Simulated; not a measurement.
**Harmonic thermodynamics of CdSe (zinc blende, F-43m)**

Per mole of formula units at the relaxed static volume; finite displacements on a 6×6×6 mesh, PBEsol, k mesh 6×6×6; sums on an interpolated 12×12×12 mesh. The cell was generated from a structure type, relaxed within its symmetry, and need not be the phase found at ambient conditions. Dynamical quadrupoles are not included in the interpolation of the phonons between the solved wave vectors. Zero-point energy 4.39 kJ/mol.

```tsv
T (K)	F_vib (kJ/mol)	S (J/mol/K)	C_V (J/mol/K)
100	2.66	38.1	37.6
150	0.32	54.6	43.5
200	-2.74	67.5	46.1
250	-6.39	78.0	47.4
300	-10.51	86.7	48.1
400	-19.91	100.7	48.9
600	…	…	…
800	-67.77	134.8	49.6
1000	-95.89	145.9	49.7
```

**Question.** Complete the blanks.

**Answer.** 
- 600, F_vib (kJ/mol): -42.16
- 600, S (J/mol/K): 120.6
- 600, C_V (J/mol/K): 49.4

The crystal is held in this phase throughout; melting and phase transitions are not modelled.

The PAW data sets were generated under PBE and serve the other functionals too.
